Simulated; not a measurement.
## How far to go with the k-point mesh at a smearing width of 0.05 eV: InTe (Fm-3m, 2 atoms in the cell)

```yaml
crystal:
  lattice:
    - [0.00000, 3.10423, 3.10423]
    - [3.10423, 0.00000, 3.10423]
    - [3.10423, 3.10423, 0.00000]
  atoms:
    - { symbol: In, position: [0.00000, 0.00000, 0.00000] }
    - { symbol: Te, position: [0.50000, 0.50000, 0.50000] }
```

Method: LDA (PW92), default PAW files made with PBE (plane waves).

Base settings: basis.ecutwfc = 420 eV; kpoints.mp_grid.grid = 9 9 9; hamiltonian.xc = lda; hamiltonian.pseudopotentials = {kind: paw} (the program's default PAW files); scf.occupations.method = fermi_dirac; scf.occupations.width = 0.1 eV.

In this ladder: scf.occupations.width = 0.05 eV.

The second cell is the first with its lattice scaled by 0.98.

Only quantities that move along the ladder and can be compared are tabulated.

The count of work is k-points × plane waves × bands × iterations; it is no time. 

The starting cell comes from a database of computed structures (which also holds hypothetical and non-ambient phases and stackings), without a prior relaxation at this level. Its lattice was rescaled by up to half a per cent. The program's pressure includes its estimate of the finite-basis (Pulay) stress.

```csv
kpoints.mp_grid.grid,free energy less the last step's (meV/atom),energy of the compressed cell less the first (meV/atom),pressure (GPa),count of work / last
3 3 3,44.59,-8.30,-2.17,0.014
4 4 4,-31.90,-16.32,-2.83,0.024
5 5 5,34.12,-14.25,-2.53,0.036
6 6 6,24.58,-12.08,-2.37,0.049
7 7 7,18.98,-10.12,-2.27,0.061
8 8 8,5.68,-10.72,-2.32,0.088
10 10 10,-4.66,-12.83,-2.50,0.14
12 12 12,-1.69,-12.81,-2.50,0.22
15 15 15,1.11,-12.07,-2.44,0.37
18 18 18,-1.05,-12.02,-2.43,0.59
22 22 22,0.00,-12.23,-2.44,1.0
```

Coarsest kpoints.mp_grid.grid that holds the energy of the compressed cell less the first within 0.5 meV/atom of the last step, with all finer ones: 15 15 15, at 0.37 of the last step's count of work; the step before is off by 0.58 meV/atom.

Coarsest kpoints.mp_grid.grid that holds the pressure within 0.1 GPa of the last step, with all finer ones: 10 10 10, at 0.14 of the last step's count of work; the step before is off by 0.12 GPa.

Coarsest kpoints.mp_grid.grid that holds the free energy within 2 meV/atom: not settled: the last two steps still differ by 1.1 meV/atom, over half the tolerance, so the ladder does not show it.

Keys are those of the program.
